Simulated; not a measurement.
Starting structure for O on the (0001) surface of wurtzite GaN (2x2 N adatom at H3; a constructed slab, bottom: 3 H on 4 bottom sites), one in a cell of 36 Å², started at the site 'over Ga at depth 1.1 Å'.

Host crystal: wurtzite GaN, with a band gap (PBE, scalar-relativistic without spin-orbit coupling).

```xyz
45
Lattice="6.4370 0.0000 0.0000 -3.2185 5.5746 0.0000 0.0000 0.0000 32.5000" Properties=species:S:1:pos:R:3 pbc="T T T"
N      1.6121     0.9275    10.8285
N      4.8248     0.9275    10.8292
N     -0.0001     3.7197    10.8292
N      3.2187     3.7163    10.7556
Ga     0.0002     1.8580    11.4554
Ga     3.2182     1.9408    11.4180
Ga    -1.6810     4.6044    11.4180
Ga     1.6810     4.6040    11.4154
N      0.0000     1.8582    13.3981
N      3.2185     1.8582    13.3981
N     -1.6092     4.6455    13.3981
N      1.6092     4.6455    13.3981
Ga     1.6092     0.9291    14.0444
Ga     4.8277     0.9291    14.0444
Ga     0.0000     3.7164    14.0444
Ga     3.2185     3.7164    14.0444
N      1.6071     0.9303    16.0008
N      4.8298     0.9392    16.0161
N     -0.0077     3.7095    16.0161
N      3.2262     3.7119    16.0180
Ga     0.0161     1.8489    16.6822
Ga     3.2025     1.8494    16.6765
Ga    -1.6096     4.6637    16.6765
Ga     1.6094     4.6454    16.6389
N      0.0318     1.8398    18.6561
N      3.1861     1.8395    18.6527
N     -1.6092     4.6829    18.6527
N      1.6085     4.6459    18.5868
Ga     1.6093     0.9290    19.4998
Ga     4.8269     0.9419    19.2295
Ga    -0.0115     3.7107    19.2295
Ga     3.2293     3.7101    19.2277
N      1.6089     0.9293    21.6560
N      4.8272     0.9053    21.1726
N      0.0204     3.7287    21.1726
N      3.1979     3.7283    21.1712
Ga    -0.1821     1.9633    22.0922
Ga     3.3997     1.9632    22.0922
Ga    -1.6096     4.4360    22.0922
Ga     1.6094     4.6454    21.4523
H      1.5963     0.9365     9.8026
H      4.8405     0.9369     9.8033
H     -0.0004     3.7014     9.8033
N     -1.6099     2.7877    23.2309
O     -0.1821     1.9633    24.0109
```

The numbers are results of PBE (plane waves to 420 eV, PAW), not measurements.

Set-up: 45 atoms, 13.4 Å thick at the start with caps and adatoms under the adsorbate (thin: gaps and levels are the slab's own); mesh 4x4x1; 0.01 eV smearing; dipole correction on; 23 atoms held, the rest relaxed; start symmetry kept, larger cells not searched; spin-polarised, no spin-orbit, no U, no dispersion correction. Held atoms (counted from 1): 1, 2, 3, 4, 5, 6, 7, 8, 9, 10, 11, 12, 13, 14, 15, 16, 17, 18, 19, 20, 41, 42, 43.

Q: Which atoms move most when this structure relaxes, how far, and what energy is gained?

A: the energy falls by 1.86 eV; the adsorbate paired with a surface N atom. The run ends with a moment of 0.1 μB a cell, a value that depends on the mesh. At the end it is bonded to Ga + N. In PBE it is, or lies within 0.03 eV of, the lowest of the starts that converged. Moves over a fifth of the largest (Å, atoms counted from 1):

```
atom     Δx     Δy     Δz
----  -----  -----  -----
O45   -0.56   0.32  -0.32
N44   -0.33   0.19   0.14
Ga37   0.20  -0.12  -0.07
N33    0.08  -0.05  -0.13
```

Path of the relaxation:

```
step  E − E_final (eV)
----  ----------------
1                1.863
2                1.164
3                0.638
4                0.287
5                0.039
6                0.005
7                0.000
8                0.000
```
